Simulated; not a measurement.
Consider a (10-10) superlattice of 8 layers of CdS and 2 of CdSe (both in the wurtzite type), in-plane lattice that of CdSe; the cell holds Cd20S16Se4.

These are PBE (plane waves to 420 eV, PAW) values and carry that method's errors. Scalar-relativistic, without spin–orbit coupling; PBE gaps are too small against experiment. Its k-point mesh 6×4×1, Fermi–Dirac width 0.01 eV.

### Question
Predict its period and gap.

### Answer
| Property | Value |
|---|---|
| period | 35.35 Å |
| in-plane lattice vector | 4.383 Å |
| strain of bulk CdS held on this lattice, in plane and along the normal | +4.45 and +4.77 %, then -4.52 % |
| PBE gap of the superlattice over the mesh and listed points off it | 0.66 eV |
